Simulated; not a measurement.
**GaSe (P-6m2, No. 187)**

The numbers are results of dielectric-dependent PBEsol hybrid (plane waves, PAW), not measurements.

Numerical settings: plane-wave cutoff 460 eV, 9×9×2 k mesh (along the axes of the cell as run), Fermi–Dirac smearing 0.01 eV, scalar-relativistic PAW data made under PBE.

Cell (relaxed with PBEsol):

GaSe is taken in the hexagonal space group P-6m2 (No. 187), Pearson symbol hP8. Lattice parameters: a = b = 3.7469 Å, c = 16.3403 Å, α = β = 90.00°, γ = 120.00°. Ga1 on 2g is surrounded by 3 Se at 2.460 Å (trigonal pyramidal). Ga2 on 2i sees 3 Se at 2.460 Å (trigonal pyramidal). Se1 on 2i sees 3 Ga at 2.460 Å (trigonal pyramidal). Se2 on 2h is coordinated by 3 Ga at 2.460 Å (trigonal pyramidal). (Neighbours: up to the widest gap in distance over summed covalent radii, below 1.35, at either atom; cation-cation and far metal-metal contacts left out.)

- band gap = 1.80 eV (on the SCF k mesh)

Note: the cell comes from a level without a dispersion term, which matters for the spacing of layers, chains or molecules; cell and atoms aren't relaxed at this level (largest force component 0.14 eV/Å, pressure -0.6 GPa); the cell has widely spaced layers and the level no dispersion term, so their spacing and the moduli can rest on weak binding.

Spin–orbit coupling is not included.

Computed values are for the static lattice.

The result took around 10 core-minutes (rough).
